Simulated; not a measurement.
Ca(OH)2 (P-3m1, No. 164) was calculated with PBE (plane waves, PAW).

Numerical settings: plane-wave cutoff 520 eV, scalar-relativistic PAW data made under PBE.

Computed at the level's own relaxed cell.

Question: Predict the volume per atom, lattice parameter a and lattice parameter c.

Answer: 
- volume per atom = 11.38 Å³/atom
- lattice parameter a = 3.623 Å
- lattice parameter c = 5.005 Å

Note: the relaxation could not lower the start's symmetry, so the cell can be a saddle point above a distorted one; the bulk modulus comes from volumes at which shape and atoms were relaxed.

The computed numbers hold no vibrational or temperature effects.

Cost on a shared machine: roughly 4 core-minutes.
